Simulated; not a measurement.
```
Pb
1.0
    3.55369     0.00000     0.00000
   -1.77684     3.07758     0.00000
    0.00000     0.00000    23.38707
Pb
8
Direct
  0.00000   0.00000   0.00092
  0.66667   0.33333   0.12500
  0.33333   0.66667   0.24908
  0.66667   0.33333   0.37500
  0.33333   0.66667   0.50092
  0.66667   0.33333   0.62500
  0.00000   0.00000   0.74908
  0.66667   0.33333   0.87500
```

Method: PBE (plane waves to 420 eV, PAW). No spin–orbit coupling; in an element this heavy it can shift the bands and change small energy differences between stackings. Its k-point mesh 27×27×6, Fermi–Dirac width 0.1 eV.

### Question
Which polytype is this, and how does it compare with the cubic form?

### Answer
Pb 8H (hchhhchh), stacking ACBCBCAC, hexagonality 75 %, space group P6_3/mmc (a stacking that need not occur in nature); +14 meV/atom against 3C, layer spacing over a = 0.8226 (ideal 0.8165).
